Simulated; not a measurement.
Reference: Y$_{3}$InC (Pm-3m), PBEsol, DFPT electron-phonon coupling, linearised Boltzmann equation (plane waves, PAW, scalar-relativistic); geometry: relaxed with this functional, without spin-orbit coupling.

```xyz
5
Lattice="4.8664 0.0000 0.0000 0.0000 4.8664 0.0000 0.0000 0.0000 4.8664" Properties=species:S:1:pos:R:3 pbc="T T T"
Y      2.4332     0.0000     2.4332
Y      0.0000     2.4332     2.4332
Y      2.4332     2.4332     0.0000
In     0.0000     0.0000     0.0000
C      2.4332     2.4332     2.4332
```

The resistivity at 300 K is 230 μΩ·cm.

**Question.** Swap Y for Ti, keeping the structure type. How do these values move?

**Answer.** Ti₃InC (Pm-3m): volume per atom 23.0 to 14.8 Å³; resistivity at 300 K falls (230 μΩ·cm to 40 μΩ·cm).

**Question.** Swap In for Pb, keeping the structure type. How do these values move?

**Answer.** Y₃PbC (Pm-3m): volume per atom 23.0 to 22.9 Å³; resistivity at 300 K falls (230 μΩ·cm to 30 μΩ·cm).

Moves up to 5 % count as about the same. Metals; harmonic phonons alone scatter; means over directions. Halving the electron mesh moves these values by up to 2 %; q meshes are mostly untested. Spin-orbit coupling is left out.

Computed structure with no diffraction record at hand here (it may be known, metastable or hypothetical): Ti3InC (Pm-3m), Y3InC (Pm-3m), Y3PbC (Pm-3m). Spin-orbit coupling is strongest in Y3PbC (Pm-3m), but its effect on these resistivities is untested. Y3InC (Pm-3m): its resistivity is high because few states lie at the Fermi level (0.21 per eV and spin, against 1.65 in Ti3InC), not because phonons scatter strongly. So few states are hard to sample: halving the electron mesh raises their density to 0.36 per eV and spin and, at other temperatures, moves the resistivity by up to 15 %, so its small move at 300 K doesn't show convergence.
